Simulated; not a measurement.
Start of a relaxation of (Al,In)As alloy cell AlIn3As4 (zinc blende start), prepared with a machine-learned potential:

```
CELL_PARAMETERS angstrom
     -6.07431     6.07437     6.07322
      6.07423    -6.07391     6.07267
      6.07282     6.07241    -6.07276
ATOMIC_POSITIONS crystal
  In 0.99219 0.25062 0.75078
  In 0.99040 0.49916 0.49100
  Al 0.99905 0.74476 0.24441
  In 0.25875 0.00804 0.75354
  In 0.99963 0.99625 0.00507
  In 0.25472 0.24915 0.49936
  In 0.24135 0.49478 0.24925
  In 0.50505 0.75059 0.75466
  In 0.24604 0.75445 0.00479
  In 0.50281 0.00873 0.50377
  Al 0.50479 0.25437 0.25089
  Al 0.75369 0.49948 0.75052
  In 0.50598 0.49652 0.00065
  In 0.74955 0.74130 0.49543
  In 0.74554 0.99619 0.24536
  Al 0.74995 0.25512 0.00066
  As 0.25295 0.50134 0.00107
  As 0.24775 0.74828 0.74873
  As 0.23476 0.98387 0.48406
  As 0.51559 0.25095 0.01565
  As 0.26431 0.24890 0.24854
  As 0.51555 0.49911 0.75072
  As 0.49968 0.75112 0.49865
  As 0.75191 0.01742 0.00096
  As 0.50002 0.01501 0.25101
  As 0.74781 0.26456 0.76481
  As 0.73643 0.48549 0.50214
  As 0.98370 0.73474 0.99803
  As 0.76476 0.75016 0.24978
  As 0.00010 0.99891 0.75110
  As 0.00054 0.25100 0.49925
  As 0.98470 0.49962 0.23536
```

The numbers are results of PBE (plane waves to 420 eV, PAW), not measurements. No spin–orbit coupling. Its k-point mesh 3×3×3, Fermi–Dirac width 0.01 eV.

Held fixed: nothing of the cell; free forces relaxed under 0.03 eV/Å.

Task: What does it relax into, and how much energy is released?

Result: The energy falls by 0.066 eV, and the end has space group P1.

```
CELL_PARAMETERS angstrom
     -6.06383     6.06879     6.06932
      6.06545    -6.06769     6.06984
      6.06022     6.06408    -6.06822
ATOMIC_POSITIONS crystal
  In 0.99569 0.25244 0.75255
  In 0.99133 0.49771 0.49371
  Al 0.99430 0.74288 0.24279
  In 0.25406 0.00169 0.75181
  In 0.00035 0.99814 0.00219
  In 0.25436 0.24678 0.49701
  In 0.24611 0.49802 0.24761
  In 0.50492 0.75308 0.75235
  In 0.24547 0.75214 0.00212
  In 0.49923 0.00612 0.50171
  Al 0.50467 0.25180 0.25312
  Al 0.74853 0.49717 0.75264
  In 0.50901 0.49782 0.00246
  In 0.75015 0.74304 0.49781
  In 0.75076 0.00320 0.24796
  Al 0.74991 0.25705 0.00294
  As 0.25601 0.50239 0.00039
  As 0.24748 0.74632 0.74791
  As 0.23294 0.98185 0.48353
  As 0.51351 0.24925 0.01484
  As 0.26387 0.24959 0.24742
  As 0.51222 0.49939 0.75031
  As 0.50046 0.75232 0.49771
  As 0.75370 0.01909 0.00063
  As 0.50014 0.01239 0.25046
  As 0.74647 0.26235 0.76411
  As 0.73673 0.48552 0.50407
  As 0.98342 0.73583 0.99758
  As 0.76339 0.75289 0.25099
  As 0.99996 0.99944 0.75033
  As 0.00393 0.25257 0.50145
  As 0.98692 0.49974 0.23748
```
